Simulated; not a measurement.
Results of BLYP (plane waves, PAW) for CsCl-type FeAl.

Numerical settings: plane-wave cutoff 520 eV, 18×18×18 k mesh, Fermi–Dirac smearing 0.05 eV, no spin polarisation, scalar-relativistic PAW data made under PBE.

Equation-of-state points:

```tsv
V (Å³/atom)	E − E_lowest (meV/atom)	P (GPa)
11.399	25.02	11.63
11.642	10.72	7.34
11.884	2.59	3.48
12.127	0.00	0.01
12.369	2.39	-3.11
12.612	9.26	-5.91
12.854	20.15	-8.43
```

Question: Fit the third-order Birch–Murnaghan equation and give B0 and B′.

Answer: V0 = 12.127 Å³/atom, B0 = 164 GPa, B′ = 4.3 (fit to the energies at full precision).

Measured, for comparison: bulk modulus 152 GPa (room temperature, no zero-point or thermal correction; as tabulated in Yamada et al. (2019), arXiv:1910.09660); equilibrium volume per atom 12.32 Å³/atom (room temperature, no zero-point or thermal correction; as tabulated in Liu et al. (2023), doi:10.1107/s2414314623010659). Computed (rounded) less measured: bulk modulus +8 %, equilibrium volume per atom slightly smaller. A static lattice is as a rule a little smaller and stiffer than an uncorrected measurement, which narrows the difference in the bulk modulus, equilibrium volume per atom and would widen misses of the other sign.

Static lattice: no zero-point or thermal effects. The run is non-magnetic. Gradient-corrected functionals such as PBE favour a ferromagnetic state for CsCl-type FeAl, which was not tried here, so the differences from measurement belong to the non-magnetic state and need not be those of BLYP's ground state.

The program is a quantum-chemistry and plane-wave code.
